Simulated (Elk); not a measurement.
Band structure of Te₂Pt (P-3m1, 3 atoms in the cell).

```
Te2Pt
1.0
    4.03564     0.00000     0.00000
   -2.01782     3.49497     0.00000
    0.00000     0.00000     5.46310
Te Pt
2 1
Direct
  0.66667   0.33333   0.75086
  0.33333   0.66667   0.24914
  0.00000   0.00000   0.00000
```

Method: PBE, all-electron FP-LAPW, Elk's shipped species files, default APW+lo basis run with Elk.

Settings: xctype = 20; swidth = 0.00367493 Ha; ngridk = 9 9 6; rmtscf = 0.89; maxscl = 100.

The starting cell comes from a database of computed structures (which also holds hypothetical and non-ambient phases and stackings), without a prior relaxation at this level. Its lattice was rescaled by a random factor within 2.5 % of one. Spin-orbit coupling is off. Spin polarisation is off. Values depend on the basis (sphere radii, cutoffs, local orbitals), which need not be converged.

Levels in eV from the Fermi level, bands 28 to 35:
```json
[
 {"point": "Γ", "28": "-2.69", "29": "-0.47", "30": "-0.47", "31": "1.17", "32": "1.26", "33": "1.26", "34": "3.05", "35": "4.17"},
 {"point": "M", "28": "-3.37", "29": "-3.35", "30": "-3.15", "31": "-2.86", "32": "0.25", "33": "2.34", "34": "3.71", "35": "5.16"},
 {"point": "K", "28": "-3.60", "29": "-2.26", "30": "-1.85", "31": "-1.85", "32": "-0.18", "33": "-0.18", "34": "2.71", "35": "6.67"},
 {"point": "A", "28": "-2.29", "29": "-1.53", "30": "-0.95", "31": "-0.95", "32": "2.15", "33": "2.15", "34": "4.08", "35": "5.24"},
 {"point": "L", "28": "-3.40", "29": "-3.21", "30": "-2.42", "31": "-0.90", "32": "0.72", "33": "1.37", "34": "3.80", "35": "4.29"},
 {"point": "H", "28": "-3.80", "29": "-3.50", "30": "-2.61", "31": "-2.61", "32": "2.10", "33": "2.10", "34": "5.58", "35": "6.35"}
]
```

Bands cross the Fermi level along this path, so the cell is metallic at this level.
